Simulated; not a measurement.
**Band gap of SnO₂ (P4₂/mnm, No. 136; start mp-550172) at several levels of theory**

No measured value is used here.

```json
[
 {"level (code)": "LDA", "value (eV)": "___", "cell (Å³/atom)": "11.86"},
 {"level (code)": "PBE", "value (eV)": "___", "cell (Å³/atom)": "12.58"},
 {"level (code)": "PBEsol", "value (eV)": "0.92", "cell (Å³/atom)": "12.18"},
 {"level (code)": "PBE-D4", "value (eV)": "0.87", "cell (Å³/atom)": "12.34"},
 {"level (code)": "r²SCAN+SOC", "value (eV)": "1.69 (direct)", "cell (Å³/atom)": "12.18"},
 {"level (code)": "HSE06+SOC", "value (eV)": "2.76 (direct)", "cell (Å³/atom)": "12.18"},
 {"level (code)": "r²SCAN0", "value (eV)": "3.94", "cell (Å³/atom)": "12.18"}
]
```

**Question.** Complete the blanks.

**Answer.** 
- LDA, value (eV): 1.16
- PBE, value (eV): 0.68

Computed values are for a static lattice. Levels without +SOC have no spin–orbit coupling; where heavier elements are present it shifts gaps, mostly down, and can invert bands.  LDA, PBE, PBEsol, PBE-D4: the gap is read on the k mesh or supercell of the run alone and can be too large. LDA, PBE, PBEsol, PBE-D4: the relaxation could not lower the start's symmetry, so the cell can be a saddle point above a distorted one. Values are at the level's own relaxed cell; r²SCAN+SOC at the PBEsol cell; HSE06+SOC at the PBEsol cell; r²SCAN0 at the PBEsol cell. Cutoffs and k meshes differ between the levels. The program's density-functional and Hartree–Fock values are scalar-relativistic unless marked +SOC, with PAW data made under PBE.

A start named mp-… is a Materials Project structure, which can be a computed phase never made.
